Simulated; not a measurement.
Step 3 of a relaxation of a melt-quenched model of amorphous Hf17O36La. It is a model cell: composition and starting density were chosen by hand, and all elements were melted together.

```xyz
54
Lattice="8.9149 0.0000 0.0000 0.0000 8.9149 0.0000 0.0000 0.0000 8.9149" Properties=species:S:1:pos:R:3 pbc="T T T"
Hf     3.6013     8.4912     3.0813
Hf     0.5612     8.8121     4.6108
Hf     2.1486     2.1728     1.6587
Hf     6.4129     4.9237     7.0925
Hf     2.1627     2.5360     4.7799
Hf     6.9940     3.8079     3.3732
Hf     7.8916     1.1683     1.9962
Hf     1.3852     5.8199     3.3928
Hf     6.7557     7.0288     4.5539
Hf     1.7699     7.9295     0.6191
Hf     8.8301     2.6856     7.2661
Hf     7.6686     6.8273     1.4515
Hf     3.0444     3.7115     7.7070
Hf     4.7074     5.2316     1.2015
Hf     3.6021     7.2952     6.1261
Hf     7.0111     8.3075     7.7172
Hf     0.6932     6.0525     7.0742
O      8.0186     8.1402     3.1068
O      8.3137     4.5538     7.9029
O      7.5835     6.5092     6.4645
O      0.7528     1.4936     5.8655
O      3.6986     2.6677     6.1169
O      6.1072     6.2002     2.6164
O      7.8731     3.1640     1.6967
O      1.5074     2.5753     8.4739
O      1.2860     4.0023     6.1768
O      7.2992     1.4084     7.6137
O      0.7389     1.5658     3.2980
O      6.9842     3.5506     5.6629
O      5.0137     4.0797     8.2625
O      2.8729     5.6161     7.2171
O      6.2646     6.2017    -0.0101
O      3.4722     6.7982     1.4669
O      3.1930     0.4793     1.1662
O      3.4386     1.7140     3.3185
O      5.1243     8.3732     7.0268
O      5.2891     5.9564     5.6760
O      3.2317     6.5156     4.1934
O      0.9345     6.8316     5.2412
O      2.7411     8.9274     5.0527
O      7.6058     8.7065     5.5782
O      5.1632     3.9590     2.7011
O      1.8681     3.8928     3.2974
O      6.8085     1.7988     3.6109
O      8.2212     5.4736     3.7515
O      0.6480     0.7124     0.9200
O      3.1336     3.8408     0.9126
O      2.0995     7.7914     7.5611
O      1.6334     7.9718     2.9344
O      6.8678     8.6890     0.8699
O      5.2608     8.3401     4.2200
O      0.7293     6.1599     1.4753
O      8.7491     7.3705     8.4987
La     5.6405     1.4540     5.5632
```

These are PBE, scalar-relativistic without spin-orbit coupling (plane waves to 420 eV, PAW) values and carry that method's errors. Sampling: the zone centre alone; Fermi-Dirac width 0.02 eV; collinear spin, started from a total moment of 1 μB (at the end a net moment of 1.0 μB).

**Question.** Give the forces on the atoms.

**Answer.** 
```json
[
 {"atom": "Hf1", "Fx": "-0.07", "Fy": "0.09", "Fz": "-0.07"},
 {"atom": "Hf2", "Fx": "0.01", "Fy": "-0.02", "Fz": "-0.03"},
 {"atom": "Hf3", "Fx": "-0.13", "Fy": "0.13", "Fz": "-0.03"},
 {"atom": "Hf4", "Fx": "0.10", "Fy": "0.02", "Fz": "0.00"},
 {"atom": "Hf5", "Fx": "0.01", "Fy": "-0.13", "Fz": "-0.05"},
 {"atom": "Hf6", "Fx": "-0.14", "Fy": "0.07", "Fz": "-0.09"},
 {"atom": "Hf7", "Fx": "-0.07", "Fy": "0.02", "Fz": "0.06"},
 {"atom": "Hf8", "Fx": "-0.28", "Fy": "-0.04", "Fz": "-0.07"},
 {"atom": "Hf9", "Fx": "0.03", "Fy": "0.10", "Fz": "0.01"},
 {"atom": "Hf10", "Fx": "0.11", "Fy": "0.01", "Fz": "0.11"},
 {"atom": "Hf11", "Fx": "0.07", "Fy": "0.05", "Fz": "0.03"},
 {"atom": "Hf12", "Fx": "-0.01", "Fy": "-0.11", "Fz": "-0.05"},
 {"atom": "Hf13", "Fx": "0.04", "Fy": "0.16", "Fz": "0.07"},
 {"atom": "Hf14", "Fx": "0.05", "Fy": "-0.07", "Fz": "0.15"},
 {"atom": "Hf15", "Fx": "-0.03", "Fy": "0.14", "Fz": "0.07"},
 {"atom": "Hf16", "Fx": "0.06", "Fy": "0.00", "Fz": "0.02"},
 {"atom": "Hf17", "Fx": "0.12", "Fy": "-0.09", "Fz": "-0.11"},
 {"atom": "O18", "Fx": "-0.04", "Fy": "-0.02", "Fz": "0.05"},
 {"atom": "O19", "Fx": "-0.01", "Fy": "-0.03", "Fz": "0.00"},
 {"atom": "O20", "Fx": "-0.08", "Fy": "-0.02", "Fz": "-0.11"},
 {"atom": "O21", "Fx": "0.01", "Fy": "0.03", "Fz": "0.06"},
 {"atom": "O22", "Fx": "-0.04", "Fy": "0.03", "Fz": "-0.02"},
 {"atom": "O23", "Fx": "0.02", "Fy": "-0.05", "Fz": "-0.03"},
 {"atom": "O24", "Fx": "0.03", "Fy": "0.02", "Fz": "0.00"},
 {"atom": "O25", "Fx": "0.04", "Fy": "-0.01", "Fz": "0.02"},
 {"atom": "O26", "Fx": "-0.07", "Fy": "0.02", "Fz": "-0.01"},
 {"atom": "O27", "Fx": "-0.03", "Fy": "0.00", "Fz": "0.03"},
 {"atom": "O28", "Fx": "0.12", "Fy": "-0.03", "Fz": "0.10"},
 {"atom": "O29", "Fx": "-0.04", "Fy": "0.00", "Fz": "0.03"},
 {"atom": "O30", "Fx": "-0.01", "Fy": "-0.13", "Fz": "-0.09"},
 {"atom": "O31", "Fx": "0.00", "Fy": "-0.09", "Fz": "0.11"},
 {"atom": "O32", "Fx": "0.02", "Fy": "0.10", "Fz": "-0.03"},
 {"atom": "O33", "Fx": "0.00", "Fy": "0.12", "Fz": "-0.04"},
 {"atom": "O34", "Fx": "-0.02", "Fy": "-0.04", "Fz": "-0.02"},
 {"atom": "O35", "Fx": "-0.02", "Fy": "-0.11", "Fz": "0.03"},
 {"atom": "O36", "Fx": "-0.12", "Fy": "-0.07", "Fz": "-0.04"},
 {"atom": "O37", "Fx": "-0.03", "Fy": "0.00", "Fz": "0.04"},
 {"atom": "O38", "Fx": "0.07", "Fy": "-0.06", "Fz": "0.06"},
 {"atom": "O39", "Fx": "0.06", "Fy": "-0.04", "Fz": "-0.01"},
 {"atom": "O40", "Fx": "0.03", "Fy": "0.02", "Fz": "0.07"},
 {"atom": "O41", "Fx": "0.04", "Fy": "-0.04", "Fz": "-0.06"},
 {"atom": "O42", "Fx": "0.05", "Fy": "-0.03", "Fz": "0.01"},
 {"atom": "O43", "Fx": "-0.02", "Fy": "0.08", "Fz": "0.01"},
 {"atom": "O44", "Fx": "0.04", "Fy": "-0.04", "Fz": "-0.02"},
 {"atom": "O45", "Fx": "0.14", "Fy": "-0.01", "Fz": "-0.13"},
 {"atom": "O46", "Fx": "-0.05", "Fy": "-0.04", "Fz": "0.01"},
 {"atom": "O47", "Fx": "0.01", "Fy": "0.12", "Fz": "-0.02"},
 {"atom": "O48", "Fx": "0.00", "Fy": "0.00", "Fz": "-0.08"},
 {"atom": "O49", "Fx": "0.03", "Fy": "0.01", "Fz": "0.00"},
 {"atom": "O50", "Fx": "-0.04", "Fy": "0.03", "Fz": "-0.02"},
 {"atom": "O51", "Fx": "0.01", "Fy": "0.00", "Fz": "-0.04"},
 {"atom": "O52", "Fx": "0.08", "Fy": "0.01", "Fz": "0.11"},
 {"atom": "O53", "Fx": "-0.14", "Fy": "0.05", "Fz": "0.11"},
 {"atom": "La54", "Fx": "0.10", "Fy": "-0.09", "Fz": "-0.08"}
]
```
(forces in eV/Å)
